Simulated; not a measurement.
**Short convergence ladders for the (100) slab of Li3N (cut from a parent of space group no. 191; 12 atoms in the cell)**

```
CELL_PARAMETERS angstrom
      3.63175     0.00000     0.00000
      0.00000     3.85065     0.00000
      0.00000     0.00000    22.38711
ATOMIC_POSITIONS crystal
  Li 0.00000 0.00000 0.31268
  Li 0.00000 0.00000 0.40634
  Li 0.50000 0.50000 0.35951
  N  0.50000 0.00000 0.35951
  Li 0.50000 0.00000 0.45317
  Li 0.50000 0.00000 0.54683
  Li 0.00000 0.50000 0.50000
  N  0.00000 0.00000 0.50000
  Li 0.00000 0.00000 0.59366
  Li 0.00000 0.00000 0.68732
  Li 0.50000 0.50000 0.64049
  N  0.50000 0.00000 0.64049
```

Base method: PBE (plane waves, PAW).

Base settings: basis.ecutwfc = 420 eV; kpoints.mp_grid.grid = 6 6 1; hamiltonian.xc = pbe; hamiltonian.pseudopotentials = {kind: paw} (the program's default PAW files); scf.occupations.method = fermi_dirac; scf.occupations.width = 0.01 eV.

The count of work is k-points × plane waves × bands × iterations; it is no time. 

**The k-point mesh**

Only quantities that move along the ladder and can be compared are tabulated.

```tsv
kpoints.mp_grid.grid	free energy less the last step's (meV/atom)	largest difference of a force vector from the last step's (eV/Å)	gap on the mesh (eV)	count of work / last
2 2 1	52.70	0.170	0.824	0.049
3 3 1	-0.16	0.034	0.992	0.049
4 4 1	1.01	0.006	0.928	0.11
5 5 1	0.08	0.002	0.956	0.11
6 5 1	0.03	0.001	0.957	0.15
6 6 1	0.05	0.001	0.934	0.20
7 6 1	0.02	0.000	0.934	0.20
8 7 1	0.00	0.000	0.946	0.25
9 9 1	0.00	0.000	0.942	0.31
11 10 1	0.00	0.000	0.935	0.44
12 12 1	0.00	0.000	0.935	0.60
15 14 1	0.00	0.000	0.935	0.79
17 16 1	0.00	0.000	0.935	1.0
```

Coarsest kpoints.mp_grid.grid that holds the free energy within 0.5 meV/atom of the last step, with all finer ones: 5 5 1, at 0.11 of the last step's count of work; the step before is off by 1.0 meV/atom.

Coarsest kpoints.mp_grid.grid that holds the forces within 0.005 eV/Å of the last step, with all finer ones: 5 5 1, at 0.11 of the last step's count of work; the step before is off by 0.006 eV/Å.

The gap on the mesh jumps up and down from mesh to mesh; it is no smooth measure of convergence.

**The depth of the slab**

On a (100) slab of Li3N (cut from a parent of space group no. 191; 4 atoms in the cell), and deeper slabs.

The mesh stays at the base's, so the ladder's end is converged at best in this setting alone.

Only quantities that move along the ladder and can be compared are tabulated.

```csv
atoms,gap on the mesh (eV),count of work / last
4,0.939,0.034
8,0.926,0.081
12,0.934,0.16
16,0.942,0.25
20,0.949,0.39
24,0.954,0.46
28,0.959,0.66
36,0.964,1.0
```

State of the gap on the mesh at the end of the ladder: still drifting one way, by 0.010 eV over the last two steps, so the last step is no safe reference.

On the base run: the starting cell has typed, rounded lattice constants, without a prior relaxation at this level. The slab is cut from that crystal, and its faces are unrelaxed. Its lattice was rescaled by up to half a per cent. Spin polarisation is off, though cut faces can carry moments; a gap of a slab can lie between surface states.

Keys are those of the program.
